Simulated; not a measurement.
The reference is a 30-atom supercell of PtS2 in the CdI2 type structure (space group P-3m1, No. 164; a = 3.559 Å, c = 4.385 Å) at its relaxed geometry. At this level the layers collapse towards each other and the crystal comes out metallic, whereas real PtS2 is a layered semiconductor with a clearly longer c axis.

Computed with PBEsol-D3(BJ) (PAW; 420 eV plane waves; no SOC).

Before the change:

The pressure is 0.0 GPa.

It is then changed as follows: a neutral Bi on a Pt site, atoms relaxed at fixed cell, starting from a slightly rattled geometry.

Problem. What does the calculation give for the pressure after the change?

Solution. The pressure goes from zero to 3.6 GPa.

Problem. Predict the new largest displacement of a host atom from its site in the perfect cell.

Solution. The largest displacement of a host atom from its site in the perfect cell is 0.24 Å.

In so small a cell the defect repeats every few ångströms: this is an ordered compound, not a dilute defect. The final runs are not spin-polarised. The defect cell is not spin-polarised.
